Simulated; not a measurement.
```
CELL_PARAMETERS angstrom
      4.19506     0.00000     0.00000
     -2.09753     3.63303     0.00000
      0.00000     0.00000    27.32884
ATOMIC_POSITIONS crystal
  Cd 0.00000 0.00000 0.99986
  S  0.00000 0.00000 0.09390
  Cd 0.66667 0.33333 0.12479
  S  0.66667 0.33333 0.21885
  Cd 0.33333 0.66667 0.24990
  S  0.33333 0.66667 0.34393
  Cd 0.66667 0.33333 0.37487
  S  0.66667 0.33333 0.46891
  Cd 0.33333 0.66667 0.49986
  S  0.33333 0.66667 0.59390
  Cd 0.66667 0.33333 0.62479
  S  0.66667 0.33333 0.71885
  Cd 0.00000 0.00000 0.74990
  S  0.00000 0.00000 0.84393
  Cd 0.66667 0.33333 0.87487
  S  0.66667 0.33333 0.96891
```

The numbers are results of PBE (plane waves to 420 eV, PAW), not measurements. No spin–orbit coupling; PBE gaps are too small against experiment. Its k-point mesh 9×9×2, Fermi–Dirac width 0.01 eV.

Problem. Which polytype is this, and how does it compare with the cubic form?

Solution. CdS 8H (hchhhchh), stacking ACBCBCAC, hexagonality 75 %, space group P6_3mc (a stacking that need not occur in nature); -0.9 meV/atom against 3C, layer spacing over a = 0.8143 (ideal 0.8165).
